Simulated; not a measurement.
A computed series for WC: response to strain

Start from WC (space group P-6m2, No. 187; a = 2.922 Å, c = 2.846 Å; relaxed with 0.1 eV smearing). Axes: x lies along a and z along c of the hexagonal cell.

Strains are applied to the cell and any free atomic positions relax; under biaxial strain the out-of-plane vector relaxes too; under stress the whole cell relaxes.

Computed with PBE/PAW, spin-orbit coupling left out.

Notes on the quantities. energy relative to the base: free energy F; pressure: mean of the normal stresses, compression positive.

| variant | energy relative to the base | pressure | volume per atom | space group |
|---|---|---|---|---|
| base | 0 meV/atom | 0.0 GPa | 10.53 Å³ | P-6m2 (No. 187) |
| biaxial strain +4.29 %, plane normal [001], relaxed out of plane | – | -20.4 GPa | 11.29 Å³ | P-6m2 (No. 187) |
| isotropic strain −0.59 % | +4.0 meV/atom | 7.1 GPa | 10.34 Å³ | P-6m2 (No. 187) |
| isotropic strain −0.52 % | +3.1 meV/atom | 6.2 GPa | 10.36 Å³ | P-6m2 (No. 187) |
| isotropic strain +2.58 % | +70 meV/atom | -25.0 GPa | 11.36 Å³ | P-6m2 (No. 187) |
| isotropic strain +5.47 % | +0.287 eV/atom | -43.6 GPa | 12.35 Å³ | P-6m2 (No. 187) |
| uniaxial strain ε_xx = +2.72 % | +16 meV/atom | -9.1 GPa | 10.81 Å³ | Amm2 (No. 38) |
| uniaxial strain ε_xx = +5.48 % | +61 meV/atom | -16.9 GPa | 11.10 Å³ | Amm2 (No. 38) |
| uniaxial stress, 0.5 GPa compression along x | 0.0 meV/atom | – | 10.52 Å³ | Amm2 (No. 38) |
| uniaxial stress, 2 GPa tension along x | +0.2 meV/atom | – | 10.55 Å³ | Amm2 (No. 38) |

Beyond what the load breaks, stability against distortions was not tested. The final runs are not spin-polarised.
